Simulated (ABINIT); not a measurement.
# Input and output of a self-consistent single point for Ag (Fm-3m, 1 atom in the cell) (ABINIT)

Level of theory: PBE, norm-conserving pseudopotentials (PseudoDojo nc-sr-05 PBE standard) (plane waves; ABINIT).

This input was run:

```
# Ag, PseudoDojo nc-sr-05 PBE standard
pp_dirpath "./"
pseudos "Ag.upf"
acell 3*1.0 Angstrom
rprim
        -0.0000000000    2.0552250000    2.0552250000
         2.0552250000    0.0000000000    2.0552250000
         2.0552250000    2.0552250000    0.0000000000
natom 1
ntypat 1
znucl 47
typat 1
xcart
         0.0000000000    0.0000000000    0.0000000000
      Angstrom
ecut 1116 eV
ixc 11
occopt 3
tsmear 0.00367493
nband 15
kptopt 1
ngkpt 8 8 8
nshiftk 1
shiftk 0 0 0
nstep 100
toldfe 1.0e-09
prtwf 0
prtden 0
enunit 2
```

The program printed (abridged):

```
 Symmetries : space group Fm -3 m (#225); Bravais cF (face-center cubic)

 -outvars: echo values of preprocessed input variables --------
            acell      1.8897261329E+00  1.8897261329E+00  1.8897261329E+00 Bohr
             ecut      4.10122471E+01 Hartree
           enunit           2
              ixc          11
         kptrlatt        8    0    0      0    8    0      0    0    8
          kptrlen      4.39403213E+01
            natom           1
            nband          15
            ngfft          32      32      32
             nkpt          29
            nstep         100
             nsym          48
           ntypat           1
           occopt           3
            rprim     -0.0000000000E+00  2.0552250000E+00  2.0552250000E+00
                       2.0552250000E+00  0.0000000000E+00  2.0552250000E+00
                       2.0552250000E+00  2.0552250000E+00  0.0000000000E+00
          spgroup         225
           toldfe      1.00000000E-09 Hartree
           tsmear      3.67493000E-03 Hartree
            typat      1
            znucl       47.00000

== DATASET  1 ==================================================================

 Exchange-correlation functional for the present dataset will be:
  GGA: Perdew-Burke-Ernzerhof functional - ixc=11
 Citation for XC functional:
  J.P.Perdew, K.Burke, M.Ernzerhof, PRL 77, 3865 (1996)

 Real(R)+Recip(G) space primitive vectors, cartesian coordinates (Bohr,Bohr^-1):
 R(1)=  0.0000000  3.8838124  3.8838124  G(1)= -0.1287395  0.1287395  0.1287395
 R(2)=  3.8838124  0.0000000  3.8838124  G(2)=  0.1287395 -0.1287395  0.1287395
 R(3)=  3.8838124  3.8838124  0.0000000  G(3)=  0.1287395  0.1287395 -0.1287395
 Unit cell volume ucvol=  1.1716684E+02 bohr^3
 Angles (23,13,12)=  6.00000000E+01  6.00000000E+01  6.00000000E+01 degrees

 getcut: wavevector=  0.0000  0.0000  0.0000  ngfft=  32  32  32
         ecut(hartree)=     41.012   => boxcut(ratio)=   2.02095

12 -101130 2 -1 1538                          pspcod,pspxc,lmax,lloc,mmax
     nproj     2     2     2

   5.23596063E+02                                ecore*ucvol(ha*bohr**3)

_setup2: Arith. and geom. avg. npw (full set) are    1470.072    1470.052

--- !BeginCycle
solver: {iscf: 7, nstep: 100, nline: 4, wfoptalg: 0, }
tolerances: {toldfe: 1.00E-09, }
...

     iter   Etot(hartree)      deltaE(h)  residm     vres2
 ETOT  1  -154.96508183560    -1.550E+02 1.586E-01 5.738E+01
 ETOT  2  -155.00057208386    -3.549E-02 6.154E-03 6.398E+01
 ETOT  3  -155.01812827462    -1.756E-02 1.773E-03 3.765E-02
 ETOT  4  -155.01814052557    -1.225E-05 3.504E-04 4.199E-04
 ETOT  5  -155.01814055838    -3.282E-08 1.012E-04 7.516E-06
 ETOT  6  -155.01814055925    -8.667E-10 3.966E-05 5.753E-07
 ETOT  7  -155.01814055937    -1.245E-10 3.106E-05 8.921E-10

 At SCF step    7, etot is converged :
  for the second time, diff in etot=  1.245E-10 < toldfe=  1.000E-09

 Cartesian components of stress tensor (hartree/bohr^3)
  sigma(1 1)= -1.02460561E-04  sigma(3 2)=  0.00000000E+00
  sigma(2 2)= -1.02460561E-04  sigma(3 1)=  0.00000000E+00
  sigma(3 3)= -1.02460561E-04  sigma(2 1)=  0.00000000E+00

 ----iterations are completed or convergence reached----

 reduced coordinates (array xred) for    1 atoms
       0.000000000000      0.000000000000      0.000000000000
 cartesian forces (eV/Angstrom) at end:
    1     -0.00000000000000    -0.00000000000000    -0.00000000000000
 frms,max,avg= 0.0000000E+00 0.0000000E+00   0.000E+00  0.000E+00  0.000E+00 e/A
 length scales=  1.889726132886  1.889726132886  1.889726132886 bohr
              =  1.000000000000  1.000000000000  1.000000000000 angstroms
 Fermi (or HOMO) energy (hartree) =   0.38682   Average Vxc (hartree)=  -0.46240
 Eigenvalues (hartree) for nkpt=  29  k points:
 kpt#   1, nband= 15, wtk=  0.00195, kpt=  0.0000  0.0000  0.0000 (reduced coord)
  -2.98833   -1.64309   -1.64309   -1.64309    0.10943    0.21730    0.21730    0.21730
   0.25430    0.25430    0.98396    1.11002    1.11002    1.11002    1.28164
      occupation numbers for kpt#   1
   2.00000    2.00000    2.00000    2.00000    2.00000    2.00000    2.00000    2.00000
   2.00000    2.00000    0.00000    0.00000    0.00000    0.00000    0.00000
 prteigrs : prtvol=0 or 1, do not print more k-points.

 Fermi (or HOMO) energy (eV) =  10.52588   Average Vxc (eV)= -12.58259
 Eigenvalues (   eV  ) for nkpt=  29  k points:
 kpt#   1, nband= 15, wtk=  0.00195, kpt=  0.0000  0.0000  0.0000 (reduced coord)
 -81.31672  -44.71081  -44.71081  -44.71081    2.97779    5.91316    5.91316    5.91316
   6.91972    6.91972   26.77483   30.20512   30.20512   30.20512   34.87533
 prteigrs : prtvol=0 or 1, do not print more k-points.

--- !EnergyTerms
comment             : Components of total free energy in Hartree
kinetic             :  5.29724161722624E+01
hartree             :  3.58985021557277E+01
xc                  : -2.31637573875685E+01
Ewald energy        : -1.06540625674566E+02
psp_core            :  4.46880750737417E+00
local_psp           : -1.16774523456517E+02
non_local_psp       : -1.87851575857127E+00
internal            : -1.55017696441859E+02
'-kT*entropy'       : -4.44117513865288E-04
total_energy        : -1.55018140559372E+02
total_energy_eV     : -4.21825812802452E+03
band_energy         : -1.32720866845593E+01
...

-Cartesian components of stress tensor (GPa)         [Pressure=  3.0145E+00 GPa]
- sigma(1 1)= -3.01449328E+00  sigma(3 2)=  0.00000000E+00
- sigma(2 2)= -3.01449328E+00  sigma(3 1)=  0.00000000E+00
- sigma(3 3)= -3.01449328E+00  sigma(2 1)=  0.00000000E+00

 Calculation completed.
```

The run converged in 7 iterations.

The starting cell has typed, rounded lattice constants, without a prior relaxation at this level. Its lattice was rescaled by up to half a per cent. With a pressure of about 3 GPa the cell is away from its equilibrium volume at this level.
